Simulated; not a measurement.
Wall time of one geometry of octane (C$_{8}$H$_{18}$) on 72 threads on Grace (Neoverse V2), one socket. Gaussian bases, the program's default integral fits (for RI-MP2 def2-universal-jkfit and cc-pVTZ-RIFIT instead), an otherwise idle machine; small jobs can leave threads idle. Runs that failed, didn't converge or took under half a second are not listed.

| level/basis | basis functions | asked for | time |
|---|---|---|---|
| RI-MP2/cc-pVTZ | 492 | energy | 0.66 s |
| PBE/def2-TZVPD | 458 | energy and forces | 0.94 s |
| r2SCAN/def2-TZVPD | 458 | energy and forces | 1.5 s |
| PBE0/def2-TZVPD | 458 | energy and forces | 1.6 s |
| RPA@PBE/cc-pVTZ | 492 | energy | 1.9 s |
| wB97M-V/def2-TZVPD | 458 | energy and forces | 3.1 s |
| CCSD(T)/cc-pVDZ | 202 | energy | 3.3 s |
| CCSD(T)/cc-pVTZ | 492 | energy | 37 s |
